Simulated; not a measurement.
# Worked energetics: Cu(111)

Periodic model of Cu(111), 3 layers (cell 7.6 x 7.6 Å; k mesh 4x4x1). Calculation: PBE-D3(BJ) (plane waves to 420 eV, PAW). The slab states were run without spin polarisation. No Hubbard U. Energies are electronic; tops by NEB or saddle search, between relaxed ends that need not be the lowest states, on an unconverged cell and mesh. The program's default check of the saddle order raised no doubt, which doesn't prove first order.

Elementary step: SiH3 dissociates at its Si-H bond, H on Cu and Si on Cu (ending with Cu(15)-H(a1), Cu(18)-Si(a0), Cu(21)-H(a1), Cu(24)-H(a1)).

The adsorption energy of SiH3 at the start, against the free SiH3 (spin-polarised) and the surface before it arrives, is -2.54 eV.

Total energies of the cell in eV (only differences have meaning):

```csv
state,energy (eV)
start,-179566.512
top of the barrier,-179566.177
end,-179566.412
```

Work out the barrier, the reaction energy, the back barrier, whether reaction or desorption wins, the rate at 773 K and the temperature at which it reaches one per second, for an assumed prefactor of 1e13 per second.

Barrier = -179566.177 - (-179566.512) = 0.34 eV. Reaction energy = -179566.412 - (-179566.512) = +0.10 eV. Back barrier = -179566.177 - (-179566.412) = 0.24 eV.
Against the free SiH3 and the slab the top lies at adsorption energy + barrier = -2.54 + 0.34 = -2.20 eV, below the separated reactants, so on energy alone an adsorbed molecule reacts more readily than it leaves.
With equal prefactors, reaction over desorption at 773 K = exp((2.54 - 0.34) / 0.0666) = about 10^14.3; desorption usually has the larger prefactor, which lowers this ratio.
With an assumed prefactor of 1e13 per second, the rate at 773 K (kT = 0.0666 eV) is 1e13 x exp(-0.34 / 0.0666) = about 10^10.8 per second, and it reaches one per second at T = 0.34 / (8.617e-5 x ln 1e13) = about 130 K. A hydrogen atom moves in this step, so zero-point energy and tunnelling, left out here, usually make it faster, above all at low temperature.
